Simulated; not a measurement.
H on the 1x1 (0001) surface of WC-type MoN (cut with top plane Mo), one in a 2x2 cell, energies for each (28.6 Å²). Energies are against ½ H2(g), without zero-point or thermal terms; each row is named by its start.

Host crystal: WC-type MoN, a metal or without a clear band gap (PBE).

Level of theory: PBE (plane waves to 420 eV, PAW).

Set-up: 29 atoms, 8.4 Å thick at the start under the adsorbate (thin: gaps and levels are the slab's own); mesh 6x6x1; 0.1 eV smearing; dipole correction on; 12 atoms held, the rest relaxed; each run with such symmetry as its start has; no spin, no spin-orbit, no U, no dispersion correction.

A negative adsorption energy means that the adsorbate is more stable on the surface than in its reference. Starts that drift may end in the same place. Heights count from the host atoms within 0.3 Å of the top one.

```csv
starting site,E_ads (eV),height (Å),nearest host atom (Å),bonded to,Δ work function (eV),lateral drift (Å)
top Mo,-0.25,1.78,Mo 1.74,Mo,0.24,0.0
over N at depth 1.4 Å,-0.81,1.20,Mo 2.02,3 Mo,0.09,0.0
hollow Mo-Mo-Mo,-1.12,1.14,Mo 1.99,3 Mo,0.03,0.0
bridge Mo-Mo (span 2.9 Å),-1.12,1.14,Mo 1.99,3 Mo,0.03,0.8
```
